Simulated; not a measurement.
Results of PBE-D3(BJ) (plane waves, PAW) for chalcopyrite LiInTe2.

Numerical settings: plane-wave cutoff 520 eV, 8×8×8 k mesh, Fermi–Dirac smearing 0.01 eV, scalar-relativistic PAW data made under PBE.

Energies at three volumes about the minimum:

| V (Å³/atom) | E − E_lowest (meV/atom) |
|---|---|
| 31.342 | 1.16 |
| 31.982 | 0.00 |
| 32.621 | 1.08 |

Task: Fit a parabola by hand: where is the minimum, and what is the bulk modulus?

Result: Slopes: (0.00 − 1.16)/(31.982 − 31.342) = -1.812 and (1.08 − 0.00)/(32.621 − 31.982) = 1.690 meV/Å³. Curvature E″ = 2 × (1.690 − (-1.812))/(32.621 − 31.342) = 5.476 meV/Å⁶. From the middle of the first interval, the slope vanishes at V0 = 31.6620 − (-1.812)/5.476 = 31.993 Å³/atom. B = V0 E″ = 31.993 × 5.476 meV/Å³ × 0.1602 GPa per meV/Å³ = 28.1 GPa. The full Birch–Murnaghan fit to all volumes gives V0 = 31.981 Å³/atom and B0 = 27.9 GPa.

Shape and atoms are relaxed at each volume.

Note: the bulk modulus comes from volumes at which shape and atoms were relaxed.
